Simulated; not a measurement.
# BaF2, element substitutions

Base system: BaF2 (space group P6_3/mmc, No. 194; a cell from a computed database, its experimental status unchecked).

```yaml
crystal:
  lattice:
    - [4.35767, 0.00000, 0.00000]
    - [-2.17884, 3.77385, 0.00000]
    - [0.00000, 0.00000, 5.99599]
  atoms:
    - { symbol: Ba, position: [0.33333, 0.66667, 0.25000] }
    - { symbol: Ba, position: [0.66667, 0.33333, 0.75000] }
    - { symbol: F, position: [0.00000, 0.00000, 0.50000] }
    - { symbol: F, position: [0.00000, 0.00000, 0.00000] }
    - { symbol: F, position: [0.66667, 0.33333, 0.25000] }
    - { symbol: F, position: [0.33333, 0.66667, 0.75000] }
```

Each row replaces one element on all its sites; cell and atoms are relaxed.

Levels (PAW): PBEsol (420 eV, no spin-orbit coupling); HSE06 (420 eV, no SOC).

Band gaps by level, all at the geometries relaxed with PBEsol:

```csv
case,PBEsol,HSE06
base,5.98 eV,8.12 eV
Ba → Mg,5.27 eV,7.59 eV
Ba → Ca,6.02 eV,8.36 eV
F → Br,2.83 eV,4.02 eV
```

Single points use the geometry relaxed with PBEsol. HSE06 gaps are upper bounds (no full band path). Whether these cells are dynamically stable was not tested. As relaxed here, MgF2, CaF2 and BaBr2 are hypothetical phases, not in the database extracts checked. MgF2 changed shape or symmetry markedly on relaxing and may have left the parent's structure type.
